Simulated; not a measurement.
zinc blende GaN, (111) cell (GaN held in this type, which need not be the stable form), on its own PBE lattice.

```xyz
6
Lattice="3.2163 0.0000 0.0000 -1.6082 2.7854 0.0000 0.0000 0.0000 7.8784" Properties=species:S:1:pos:R:3 pbc="T T T"
Ga     0.0000     0.0000     0.0000
N      0.0000     0.0000     1.9696
Ga     0.0000     1.8569     2.6261
N      0.0000     1.8569     4.5957
Ga     1.6082     0.9285     5.2522
N      1.6082     0.9285     7.2218
```

Levels used, each named beside its values: PBE (plane waves to 420 eV, PAW); r2SCAN (plane waves to 500 eV, PAW); PBE with spin-orbit coupling (plane waves to 420 eV, PAW); HSE06 (plane waves to 420 eV, PAW); HSE06 with spin-orbit coupling (plane waves to 420 eV, PAW). Geometries and values that name no level are of the first. Values not marked SOC have no spin–orbit coupling; PBE gaps are too small against experiment. Its k-point mesh 12×12×4, Fermi–Dirac width 0.01 eV. HSE06 ran on meshes of its own (9×9×3, 6×6×2); its edges and gaps are taken over the mesh and over extra points off it, mostly where PBE has its edges.

All levels ran on one geometry.

```tsv
level	mesh	gap (eV)	valence edge over the mean potential (eV)	conduction edge (eV)
PBE	12×12×4	1.54	4.10	5.64
r2SCAN	12×12×4	1.94	3.83	5.77
HSE06	9×9×3	2.75	3.29	6.04
PBE+SOC	12×12×4	1.54	4.11	5.64
HSE06+SOC	6×6×2	2.75	3.30	6.04
```
